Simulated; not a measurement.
# The (10-10) surface of wurtzite AlN in its 1x1 cell (cut with top plane Al + N, bottom plane Al + N), outermost plane spacing 0.90 Å in the ideal cut

The numbers are results of r2SCAN, at the PBE geometry (plane waves to 500 eV, PAW), not measurements.

Slab: 20 atoms, Al10N10, 11.7 Å thick at the start; k 8x5x1, smearing 0.025 eV, dipole-corrected; single point; on the structure that PBE left under its start's symmetry; no spin, no spin-orbit, no U.

```
Item                                                                                    Value
-------------------------------------------------------------------  ------------------------
surface energy (mean of both faces)                                                2.35 J/m^2
ionisation potential (bulk valence edge below the top vacuum level)                   6.25 eV
electron affinity (the ionisation potential less the bulk band gap)                   1.58 eV
cost                                                                 roughly 100 core-seconds
```
